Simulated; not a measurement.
Partial pair distribution functions of a relaxed model of amorphous zirconia (Zr₂₀O₄₀), broadened by 0.06 Å; density 5.73 g/cm³. Calculation: PBE, scalar-relativistic without spin-orbit coupling (plane waves to 420 eV, PAW).

It comes from a melt-quench run on a machine-learned potential (CHGNet), relaxed afterwards by DFT. O atoms were pushed apart under 1.9 Å during the dynamics, to hinder bonds among them. It is the lowest in DFT energy of 2 quenches. It is a model cell: composition and starting density were chosen by hand, and all elements were melted together. No dispersion term was used. Its density started from a set value of 5.69 and ended at 5.73 g/cm³. The quench (nominally 240 K/ps over its main leg) was far faster than any real one, so the model tends to hold more defects than a real film. One small periodic cell is one sample of the glass; other quenches scatter about these values. The volume was free in the relaxation, at fixed shape. Stress components on the final sampling reach 3.4 GPa. On a 2×2×2 Γ-centred mesh force components of up to 0.13 eV/Å stay, since the relaxation ran on the zone centre alone.

```
r (Å)  g Zr-O  g Zr-Zr  g O-O
-----  ------  -------  -----
1.80     0.01     0.00   0.00
1.90     0.29     0.00   0.00
2.00     2.90     0.00   0.00
2.10     6.76     0.00   0.00
2.20     5.74     0.00   0.02
2.30     3.03     0.00   0.21
2.40     0.90     0.00   0.57
2.50     0.38     0.00   1.64
2.60     0.31     0.00   2.42
2.70     0.25     0.00   2.51
2.80     0.15     0.00   2.67
2.90     0.21     0.00   2.29
3.00     0.28     0.01   1.58
3.10     0.25     0.24   1.14
3.20     0.37     1.39   1.09
3.30     0.47     2.83   0.98
3.40     0.54     3.51   0.82
3.50     0.57     2.84   0.74
3.60     0.72     2.63   0.57
3.70     0.91     2.57   0.42
3.80     0.76     2.46   0.48
3.90     0.79     1.46   0.70
4.00     1.14     1.10   1.13
4.10     1.12     1.26   1.34
4.20     1.22     1.04   1.12
4.30     1.56     0.71   0.82
4.40     1.38     0.35   0.63
```

Within 2.76 Å each Zr has 6.90 O neighbours on average.
